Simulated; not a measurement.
**Ti, response to strain**

Consider Ti in the hcp (Mg type) structure (space group P6_3/mmc, No. 194; a = 2.940 Å, c = 4.654 Å; relaxed with 0.1 eV smearing). Axes: x lies along a and z along c of the hexagonal cell.

Strains are applied to the cell and any free atomic positions relax.

The values are results of plane-wave PAW DFT at the PBE level (unnamed code 420 eV), without spin-orbit coupling, not measurements.

Candidates:
(a) tensor shear ε_xz = +2.00 %
(b) tensor shear ε_xz = +1.43 %
(c) tensor shear ε_xz = +0.57 %

Notes on the quantities. energy relative to the base: free energy F.

Order them by energy relative to the base, highest first.

(a) tensor shear ε_xz = +2.00 % (+3.4 meV/atom), (b) tensor shear ε_xz = +1.43 % (+1.8 meV/atom), (c) tensor shear ε_xz = +0.57 % (+0.3 meV/atom)

No phonon test of stability was made. All final runs are without spin polarisation.
